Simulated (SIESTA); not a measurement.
```xyz
2
Lattice="2.8140 0.0000 0.0000 0.0000 2.8140 0.0000 0.0000 0.0000 3.6883" Properties=species:S:1:pos:R:3 pbc="T T T"
Cu     0.0000     0.0000     0.0000
Au     1.4070     1.4070     1.8442
```

Computed with GGA PBEsol, numerical atomic orbitals DZP, PseudoDojo PBEsol standard norm-conserving potentials (rewritten from UPF to PSML) (SIESTA 5.4.2).

The set-up and first iterations of a SIESTA log for CuAu (P4/mmm, 2 atoms in the cell):

```
reinit: Reading from file input.fdf

reinit: System Name: CuAu
reinit: System Label: CuAu

coor:   Atomic-coordinates input format  =     Cartesian coordinates
coor:                                            (in Bohr units)

siesta: Atomic coordinates (Bohr) and species
siesta:      0.00000   0.00000   0.00000  1        1
siesta:      2.65884   2.65884   3.48499  2        2

siesta: System type = bulk

initatomlists: Number of atoms, orbitals, and projectors:      2    38    43

siesta: ******************** Simulation parameters ****************************
redata: Spin configuration                          = none
redata: Time-Reversal Symmetry                      = T
redata: Number of Atomic Species                    =        2
redata: Mesh Cutoff                                 =   150.0000 Ry
redata: Net charge of the system                    =     0.0000 |e|
redata: Min. number of SCF Iter                     =        0
   [... lines left out ...]
diag: Use parallel 2D distribution                  =   F
diag: Parallel block-size                           = 39
diag: Parallel distribution                         =     1 x     1
diag: Used triangular part                          = Lower
diag: Absolute tolerance                            =  0.100E-15
diag: Orthogonalization factor                      =  0.100E-05
diag: Memory factor                                 =  1.0000

superc: Internal auxiliary supercell:     5 x     5 x     5  =     125
superc: Number of atoms, orbitals, and projectors:    250   4750   5375

                        Begin CG opt. move =      0

superc: Internal auxiliary supercell:     5 x     5 x     5  =     125
superc: Number of atoms, orbitals, and projectors:    250   4750   5375

outcell: Unit cell vectors (Ang):
        2.814000    0.000000    0.000000
        0.000000    2.814000    0.000000
        0.000000    0.000000    3.688350

outcell: Cell vector modules (Ang)   :    2.814000    2.814000    3.688350
outcell: Cell angles (23,13,12) (deg):     90.0000     90.0000     90.0000
outcell: Cell volume (Ang**3)        :     29.2066
new_DM -- step:     1
Initializing Density Matrix...

Attempting to read DM from file... Failed...
DM filled with atomic data:

InitMesh: MESH = 24 x 24 x 30 = 17280
InitMesh: Mesh cutoff (required, used) =   150.000   182.844 Ry

stepf: Fermi-Dirac step function
        iscf     Eharris(eV)        E_KS(eV)     FreeEng(eV)     dDmax    Ef(eV) dHmax(eV)
   scf:    1    -9070.853683    -9133.782361    -9133.858038  3.871472  2.864603 39.660656
   scf:    2    -9168.629590    -9157.973220    -9158.008015  1.747725  0.848173 12.613479
   scf:    3    -9164.752459    -9161.649054    -9161.679098  0.579092  0.110723  8.752034
   scf:    4    -9165.305240    -9164.413355    -9164.448530  0.999230 -1.105722  0.764895
   scf:    5    -9164.435155    -9164.426787    -9164.462181  0.028831 -1.083595  0.187572
```

The run relaxes the atoms and the cell by conjugate gradients, for at most 40 steps, to forces below 0.02 eV/Å and stresses within 0.05 GPa.

Problem. Will this run converge, and how will it end?

Solution. The relaxation ended unconverged: it used up its 40 steps with stresses of up to 0.50 GPa left. It gives no final result for the task that was set. The log goes on:

```
   [... 3 lines left out ...]
   scf:    9    -9164.428842    -9164.427586    -9164.464013  0.006363 -1.155531  0.173903
   scf:   10    -9164.429145    -9164.428556    -9164.464966  0.006755 -1.164892  0.064342
   scf:   11    -9164.428720    -9164.428687    -9164.465089  0.003921 -1.167283  0.000641
   scf:   12    -9164.428689    -9164.428688    -9164.465089  0.000056 -1.167370  0.000492
SCF Convergence by DM+H criterion
max |DM_out - DM_in|         :     0.0000559366
max |H_out - H_in|      (eV) :     0.0004923364
SCF cycle converged after 12 iterations

Using DM_out to compute the final energy and forces

siesta: E_KS(eV) =            -9164.4287

siesta: E_KS - E_eggbox =     -9164.4287

siesta: Atomic forces (eV/Ang):
     1   -0.000000   -0.000000   -0.000000
     2    0.000000    0.000000    0.000000
   Tot    0.000000    0.000000    0.000000
   Max    0.000000
   Res    0.000000    sqrt( Sum f_i^2 / 3N )
   Max    0.000000    constrained

Stress tensor Voigt[x,y,z,yz,xz,xy] (kbar):       28.87       28.87      105.51        0.00        0.00        0.00
(Free)E + p*V (eV/cell)    -9165.4571
Target enthalpy (eV/cell)    -9164.4651

siesta: Stress tensor (static) (eV/Ang**3):
         0.018022    0.000000    0.000000
         0.000000    0.018022    0.000000
         0.000000    0.000000    0.065856

   [... lines left out ...]
siesta: Pressure (static):        -54.42012441  kBar
siesta: Pressure (total):        -54.42012441  kBar
No target stress found, assuming hydrostatic MD.TargetPressure.
Target stress (kBar)
outcell: Cell volume (Ang**3)        :     27.6764
        iscf     Eharris(eV)        E_KS(eV)     FreeEng(eV)     dDmax    Ef(eV) dHmax(eV)
siesta: Pressure (static):         -3.54321579  kBar
siesta: Pressure (total):         -3.54321579  kBar
outcell: Cell volume (Ang**3)        :     27.6764
siesta: FreeEng =     -9165.005033
   [... lines left out ...]

siesta: Constrained stress tensor (static) (eV/Ang**3):
siesta:     0.002958   -0.000125    0.000125
siesta:    -0.000125    0.003129    0.000173
siesta:     0.000125    0.000173    0.000548

siesta: Cell volume =         27.676388 Ang**3

siesta: Pressure (static):
siesta:                Solid            Molecule  Units
siesta:          -0.00002409         -0.00002416  Ry/Bohr**3
siesta:          -0.00221150         -0.00221856  eV/Ang**3
siesta:          -3.54321579         -3.55452345  kBar
```

The starting cell has typed, rounded lattice constants, without a prior relaxation at this level. Its lattice was rescaled by up to half a per cent. Values carry the incompleteness of an atom-centred basis. The a and b axes grew by 12 %, while c shrank from 3.69 to 2.81 Å. With an unconverged relaxation on a coarse 4 × 4 × 3 k-mesh, this shape is not to be taken as the equilibrium cell of CuAu.

The run was DFT, GGA PBEsol, numerical atomic orbitals DZP, PseudoDojo PBEsol standard norm-conserving potentials (rewritten from UPF to PSML). Main settings of its input:

- XC.functional: GGA
- XC.authors: PBEsol
- potentials: PseudoDojo PBEsol standard
- PAO.BasisSize: DZP
- PAO.EnergyShift: 0.01 Ry
- MeshCutoff: 150 Ry
- kgrid.MonkhorstPack: 4 4 3
- OccupationFunction: FD
- ElectronicTemperature: 1160.45 K
- MaxSCFIterations: 150
- SCF.Mixer.Method: Broyden
- SCF.Mixer.Weight: 0.1
